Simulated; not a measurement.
# Co: tensor shear ε_yz = −0.37 %

Take Co in the hcp (Mg type) structure (space group P6_3/mmc, No. 194; a = 2.4563 Å, c = 3.9721 Å; ferromagnetic; relaxed with 0.1 eV smearing) as the base. Axes: x lies along a and z along c of the hexagonal cell.

It is then changed as follows: tensor shear ε_yz = −0.37 % (engineering shear γ = -0.0074), atoms relaxed at fixed cell.

Method: DFT with PBEsol, PAW potentials and a 420 eV plane-wave cutoff, no SOC. Settings: 27×27×15 k-points, 0.1 eV Fermi–Dirac smearing.

Volume per atom: 10.38 Å³ (base 10.38 Å³)
Space group: C2/m (No. 12) (base P6_3/mmc (No. 194))
Energy relative to the base (free energy F): +0.2 meV/atom
Pressure (mean of the normal stresses, compression positive): 0.0 GPa (base 0.0 GPa)
Band gap: zero (base zero)
Magnetic state: ferromagnetic (base ferromagnetic)
Largest site moment: 1.63 μB (base 1.63 μB)
Stress (xx, yy, zz, yz, xz, xy; compression positive): (0.0, 0.0, 0.0, 0.8, 0.0, 0.0) GPa

Final structure:

```
Co
1.0
    2.45626     0.00000     0.00000
   -1.22813     2.12718    -0.00787
    0.00000    -0.01470     3.97213
Co
2
Cartesian
  1.22813   0.70539   0.99041
  0.00000   1.40710   2.97385
```

Other magnetic orders, which the real material may have, were not ruled out. The cells carry an imposed strain or load. Stability against distortions was not tested. The base started in P-3m1 and relaxed to P6_3/mmc at this level.
